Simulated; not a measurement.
```yaml
crystal:
  lattice:
    - [0.01154, 2.19145, 2.16914]
    - [2.19145, 0.01154, 2.16914]
    - [2.20300, 2.20300, 0.00000]
  atoms:
    - { symbol: Si, position: [0.00052, 0.00052, 0.99948] }
    - { symbol: C, position: [0.24948, 0.24948, 0.25052] }
```

Calculation: r2SCAN with spin-orbit coupling, rigid bands (plane waves, PAW). Condition of this run: uniaxial stress along [110] of -5 GPa (compression positive) (the target of the relaxation). Cell: cell and atoms relaxed with PBEsol, then loaded as said.

Q: What conductivity effective mass do dilute holes have at 300 K?

A: 0.66 (x), 0.66 (y), 0.68 (z) mₑ, from the diagonal of the conductivity tensor on the cubic axes. The holes aren't nearly isotropic, though: the tensor has a large negative xy term, so they are much heavier along the stress axis [110] than along [1-10].

Q: Predict the electron conductivity mass (n e² τ/σ) at 300 K, by direction if it differs.

A: 0.24 (x), 0.24 (y), 0.60 (z) mₑ.

Q: And the band gap?

A: 1.60 eV at this level; semilocal functionals usually fall short of the measured gap.

Rigid bands, one relaxation time for all states, no polarons. Geometry: cell and atoms relaxed with PBEsol.
